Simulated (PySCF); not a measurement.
PySCF 2.14.0, PBE0/def2-svp, df: Sc(NH2)2(Cp) ([NH2][Sc+][NH2].c1cc[cH-]c1), 17 atoms. The geometry is a generated start, not checked to be a minimum at this level.

- task = energy
- method = pbe0
- basis = def2-svp
- two-electron scheme = density fitting
- mol.max_memory = 3000 MB
- mf.max_cycle = 100
- mf.init_guess = minao (default)
- mf.DIIS = CDIIS (default)
- mf.conv_tol = 1e-09 (default)
- mf.grids.level = 3 (default)
- basis functions = 174
- grid points = 207312

```xyz
17

Sc     0.5492     0.3793     0.5337
N      2.2199     1.3052    -0.0340
H      2.7079     1.2005    -0.9266
H      2.9247     1.6995     0.5881
N      0.3379     0.3057     2.5089
H     -0.4645    -0.0263     3.0434
H      0.9866     0.6537     3.2164
C     -1.6619    -0.6874     0.0509
C     -0.6691    -1.6025    -0.3611
C      0.0398    -1.0225    -1.4407
C     -0.5168     0.2526    -1.6931
C     -1.5599     0.4668    -0.7603
H     -2.4570    -0.8949     0.7561
H     -0.5945    -2.6339    -0.0411
H      0.7430    -1.5393    -2.0827
H     -0.2969     0.8769    -2.5504
H     -2.2884     1.2667    -0.8077
```

Charge 0 and multiplicity 1 are set for this test and not shown to be the ground state.

One run each on 2 threads, 1 BLAS thread. Values of diis_space tried: 3, 5, 8 (default), 12, 20.

Question: Which value of diis_space needs the fewest Fock builds, and what happens away from it?

Answer: Fewest Fock builds, within one of each other: 5 with 15, 8 (default) with 14, 12 with 14, 20 with 14. The count rises to 21 at 3. All converge to one solution.

| diis_space | Fock builds | end |
|---|---|---|
| 3 | 21 | same solution |
| 5 | 15 | same solution |
| 8 (default) | 14 | same solution |
| 12 | 14 | same solution |
| 20 | 14 | same solution |
